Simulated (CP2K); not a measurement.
Input and output of a self-consistent single point for PtAs₂ (Pa-3, 12 atoms in the cell) (CP2K).

Level of theory: PBE, GPW, DZVP-MOLOPT-PBE-GTH basis, GTH-PBE potentials (POTENTIAL_UZH) (CP2K).

```
PtAs2
1.0
    6.07447     0.00000     0.00000
    0.00000     6.07447     0.00000
    0.00000     0.00000     6.07447
As Pt
8 4
Direct
  0.61700   0.88300   0.11700
  0.11700   0.61700   0.88300
  0.61700   0.61700   0.61700
  0.38300   0.38300   0.38300
  0.88300   0.11700   0.61700
  0.88300   0.38300   0.11700
  0.11700   0.88300   0.38300
  0.38300   0.11700   0.88300
  0.00000   0.50000   0.50000
  0.50000   0.00000   0.50000
  0.00000   0.00000   0.00000
  0.50000   0.50000   0.00000
```

Reference input (self-consistent single point, DFT PBE, GPW, DZVP-MOLOPT-SR-GTH basis, GTH-PBE potentials (GTH_POTENTIALS)): CUTOFF = 500 Ry; REL_CUTOFF = 50 Ry; SMEAR/METHOD = GAUSSIAN; SIGMA = 0.05 eV; KPOINTS/SCHEME = MONKHORST-PACK 3 3 3; XC_FUNCTIONAL = PBE; As/BASIS_SET = DZVP-MOLOPT-SR-GTH; As/POTENTIAL = GTH-PBE-q5; Pt/BASIS_SET = DZVP-MOLOPT-SR-GTH; Pt/POTENTIAL = GTH-PBE-q18; METHOD = GPW; EPS_DEFAULT = 1e-11. This run's input differs from it in these lines:

```diff
@@ -9,4 +9,4 @@
   &DFT
-    BASIS_SET_FILE_NAME BASIS_MOLOPT
-    POTENTIAL_FILE_NAME GTH_POTENTIALS
+    BASIS_SET_FILE_NAME BASIS_MOLOPT_UZH
+    POTENTIAL_FILE_NAME POTENTIAL_UZH
     &QS
@@ -83,3 +83,3 @@
     &KIND As
-      BASIS_SET DZVP-MOLOPT-SR-GTH
+      BASIS_SET DZVP-MOLOPT-PBE-GTH-q5
       POTENTIAL GTH-PBE-q5
@@ -87,3 +87,3 @@
     &KIND Pt
-      BASIS_SET DZVP-MOLOPT-SR-GTH
+      BASIS_SET DZVP-MOLOPT-PBE-GTH-q18
       POTENTIAL GTH-PBE-q18
```

Output (repeated stretches shortened):

```
 SCF WAVEFUNCTION OPTIMIZATION

  Step     Update method      Time    Convergence         Total energy    Change
     1 NoMix/Diag. 0.30E+00      -     0.41800931      -533.4682048090 -5.33E+02
     2 Broy./Diag. 0.30E+00      -     0.15200883      -538.8500438334 -5.38E+00
     3 Broy./Diag. 0.30E+00      -     0.02564964      -531.7361218618  7.11E+00
     4 Broy./Diag. 0.30E+00      -     0.04157494      -531.6084336062  1.28E-01
     5 Broy./Diag. 0.30E+00      -     0.00408923      -531.4754183124  1.33E-01
     6 Broy./Diag. 0.30E+00      -     0.00582696      -531.4971457507 -2.17E-02
     7 Broy./Diag. 0.30E+00      -     0.00006272      -531.5250128514 -2.79E-02
     8 Broy./Diag. 0.30E+00      -     0.00004099      -531.5258758313 -8.63E-04
     9 Broy./Diag. 0.30E+00      -     0.00000266      -531.5250755063  8.00E-04
    10 Broy./Diag. 0.30E+00      -     0.00000317      -531.5250408482  3.47E-05
    11 Broy./Diag. 0.30E+00      -     0.00000044      -531.5250817245 -4.09E-05
    12 Broy./Diag. 0.30E+00      -     0.00000019      -531.5250907826 -9.06E-06
    13 Broy./Diag. 0.30E+00      -     0.00000003      -531.5250892261  1.56E-06
  *** SCF run converged in    13 steps ***

  Overlap energy of the core charge distribution:               0.00000002041966
  Self energy of the core charge distribution:               -839.21860840224190
  Core Hamiltonian energy:                                    186.58256972922794
  Hartree energy:                                             180.79239118673036
  Exchange-correlation energy:                                -59.68144176025629
  Smearing free energy correction:                             -0.00000000000049
  Fermi energy:                                                 0.32594644887312

  Total energy:                                              -531.52508922612083
  Total energy (extrapolated to sigma->0):                   -531.52508922612060

                     Mulliken Population Analysis

   [... lines left out ...]

 STRESS| Analytical stress tensor [bar]
 STRESS|                        x                   y                   z
 STRESS|      x        1.81878976002E+03  -3.69335351696E-02  -4.13374858914E-02
 STRESS|      y       -3.69335351696E-02   1.81878449463E+03  -4.14669482427E-02
 STRESS|      z       -4.13374858914E-02  -4.14669482427E-02   1.81878458387E+03
 STRESS| 1/3 Trace                                             1.81878627951E+03
```

The run converged in 13 iterations. Against the reference run the pressure goes from -0.27 to 0.18 GPa, the largest force goes from 0.107 to 0.132 eV/Å and the gap on the mesh hardly changes (0.519 to 0.527 eV).

The starting cell has typed, rounded lattice constants, without a prior relaxation at this level. Its lattice was rescaled by a random factor within 2.5 % of one. Spin-orbit coupling is off. Values carry the incompleteness of an atom-centred basis.

Cost on one core of a shared machine: roughly 30 s.
